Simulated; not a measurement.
**Hf under a change: Hf → Ti**

Take Hf in the hcp (Mg type) structure (space group P6_3/mmc, No. 194; a = 3.198 Å, c = 5.047 Å) as the base.

One thing is altered: Ti takes the place of Hf on all its sites; the structure is relaxed again.

Level of theory: r2SCAN, PAW, cutoff 500 eV, no spin-orbit coupling, earlier PAW set. Settings: 18×18×10 k-points, 0.05 eV Fermi–Dirac smearing, for the changed cell.

```json
[
 {"quantity": "density", "base": "13.26 g/cm³", "changed": "4.59 g/cm³", "shift": "-8.67 g/cm³"},
 {"quantity": "lattice parameter a", "base": "319.8 pm", "changed": "293.6 pm", "shift": "-26.2 pm"},
 {"quantity": "c/a ratio", "base": "1.578", "changed": "1.579", "shift": "+0.001"},
 {"quantity": "shortest interatomic distance", "base": "312.7 pm", "changed": "287.2 pm", "shift": "-25.5 pm"},
 {"quantity": "band gap", "base": "zero", "changed": "zero", "shift": "–"}
]
```

Final structure:

```xyz
2
Lattice="2.9362 0.0000 0.0000 -1.4681 2.5429 0.0000 0.0000 0.0000 4.6371" Properties=species:S:1:pos:R:3 pbc="T T T"
Ti     0.0000     1.6952     3.4779
Ti     1.4681     0.8476     1.1593
```

Cost of the whole job for the changed cell (relaxation, final SCF and bands): very roughly 40 core-seconds.

No phonon test of stability was made. All final runs are without spin polarisation.
